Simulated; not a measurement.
## Element substitutions in Re3Pd

Consider Re$_{3}$Pd (space group P6_3/mmc, No. 194; a = 5.499 Å, c = 4.393 Å; a cell from a computed database, its experimental status unchecked).

Each row replaces one element on all its sites; cell and atoms are relaxed.

Computed with PBEsol, PAW, 420 eV (without spin-orbit coupling).

Candidates:
(a) Pd → Pt
(b) Re → P
(c) Pd → Te

Base values:

| Item | Value |
|---|---|
| Shortest interatomic distance | 2.649 Å |

**Question.** Order them by shortest interatomic distance, highest first.

**Answer.** (c) Pd → Te (2.732 Å), (a) Pd → Pt (2.644 Å), (b) Re → P (2.265 Å)

No phonon test of stability was made. As relaxed here, PdP3 and Re3Te are hypothetical phases, not in the database extracts checked. For Re3Pt in this form, whether it has been made was not checked. All final runs are without spin polarisation. PdP3 changed shape or symmetry markedly on relaxing and may have left the parent's structure type.
